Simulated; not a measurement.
Starting structure for Sn on the 1x1 (111) surface of fcc Pd, one in a 2x2 cell, started at the site 'bridge Pd-Pd (span 2.8 Å)'.

```yaml
crystal:
  lattice:
    - [5.57722, 0.00000, 0.00000]
    - [-2.78861, 4.83001, 0.00000]
    - [0.00000, 0.00000, 26.00000]
  atoms:
    - { symbol: Pd, position: [0.16667, 0.33333, 0.36893] }
    - { symbol: Pd, position: [0.16667, 0.83333, 0.36893] }
    - { symbol: Pd, position: [0.66667, 0.33333, 0.36893] }
    - { symbol: Pd, position: [0.66667, 0.83333, 0.36893] }
    - { symbol: Pd, position: [0.33333, 0.16667, 0.45653] }
    - { symbol: Pd, position: [0.33333, 0.66667, 0.45653] }
    - { symbol: Pd, position: [0.83333, 0.16667, 0.45653] }
    - { symbol: Pd, position: [0.83333, 0.66667, 0.45653] }
    - { symbol: Pd, position: [0.00000, 0.00000, 0.54347] }
    - { symbol: Pd, position: [0.00000, 0.50000, 0.54347] }
    - { symbol: Pd, position: [0.50000, 0.00000, 0.54347] }
    - { symbol: Pd, position: [0.50000, 0.50000, 0.54347] }
    - { symbol: Pd, position: [0.16667, 0.33333, 0.63107] }
    - { symbol: Pd, position: [0.16667, 0.83333, 0.63107] }
    - { symbol: Pd, position: [0.66667, 0.33333, 0.63107] }
    - { symbol: Pd, position: [0.66667, 0.83333, 0.63107] }
    - { symbol: Sn, position: [0.16667, 0.08333, 0.72723] }
```

Computed with PBE (plane waves to 420 eV, PAW).

Model: 17-atom slab, 6.8 Å thick at the start under the adsorbate (thin: gaps and levels are the slab's own), 6x6x1 mesh, Fermi-Dirac 0.1 eV, dipole correction, 8 atoms held, the rest relaxed; start symmetry kept, larger cells not searched; no spin, no spin-orbit, no U, no dispersion correction. Held atoms (counted from 1): 1, 2, 3, 4, 5, 6, 7, 8.

### Question
Which atoms move most when this structure relaxes, how far, and what energy is gained?

### Answer
the energy falls by 0.79 eV. At the end it is bonded to 3 Pd. In PBE it is, or lies within 0.03 eV of, the lowest of the starts that converged. Moves over a fifth of the largest (Å, atoms counted from 1):

```
atom     Δx     Δy     Δz
----  -----  -----  -----
Sn17  -0.70  -0.40  -0.43
```

Path of the relaxation:

| step | E − E_final (eV) | largest force component (eV/Å) |
|---|---|---|
| 1 | 0.789 | 2.454 |
| 2 | 0.312 | 1.387 |
| 3 | 0.159 | 0.385 |
| 4 | 0.103 | 0.144 |
| 6 | 0.023 | 0.135 |
| 7 | 0.001 | 0.015 |
| 8 | 0.001 | 0.015 |
| 9 | 0.000 | 0.012 |
